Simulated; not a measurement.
# CdTe: response to strain

The parent structure is CdTe in the zinc blende structure (space group F-43m, No. 216; a = 6.6180 Å). Axes: x, y, z lie along the cube axes.

Strains are applied to the cell and any free atomic positions relax; under biaxial strain the out-of-plane vector relaxes too.

Computed with PBE, no SOC.

Candidates:
(a) biaxial strain −1.25 %, plane normal [111], relaxed out of plane
(b) biaxial strain −1.67 %, plane normal [111], relaxed out of plane
(c) biaxial strain −0.42 %, plane normal [111], relaxed out of plane
(d) biaxial strain −2.50 %, plane normal [111], relaxed out of plane
(e) biaxial strain +0.42 %, plane normal [111], relaxed out of plane

Question: Order them by out-of-plane strain, highest first.

Answer: (d) biaxial strain −2.50 %, plane normal [111], relaxed out of plane (+1.96 %), (b) biaxial strain −1.67 %, plane normal [111], relaxed out of plane (+1.30 %), (a) biaxial strain −1.25 %, plane normal [111], relaxed out of plane (+0.96 %), (c) biaxial strain −0.42 %, plane normal [111], relaxed out of plane (+0.32 %), (e) biaxial strain +0.42 %, plane normal [111], relaxed out of plane (-0.31 %)

No phonon test of stability was made.
